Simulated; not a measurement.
The parent structure is CdSe in the zinc blende structure (space group F-43m, No. 216; a = 6.196 Å). Axes: x, y, z lie along the cube axes.

Method: Kohn–Sham DFT with the PBE functional, run with PAW and 420 eV plane waves, spin-orbit coupling left out.

Before the change:

| Quantity | Result |
|---|---|
| Valence-band top at Γ | 0.00, 0.00, 0.00 eV |
| Band gap | 0.49 eV |

It is then changed as follows: tensor shear ε_xy = +0.57 % (engineering shear γ = 0.0114); the atoms relax in the strained cell.

Q: Estimate the effect on the valence-band top at Γ.

A: The valence-band top at Γ (three highest levels, from the VBM) changes from 0.00, 0.00, 0.00 eV to 0.00, -0.03, -0.05 eV.

Q: How does this affect the band gap?

A: The band gap falls by 0.02 eV (0.49 eV → 0.47 eV).

Q: What does the calculation give for the stress after the change?

A: The stress (xx, yy, zz, yz, xz, xy; compression positive) amounts to (-0.01, -0.01, -0.01, 0.00, 0.00, -0.24) GPa.

Q: What happens to the energy relative to the base?

A: The energy hardly moves.

Stability against distortions was not tested.
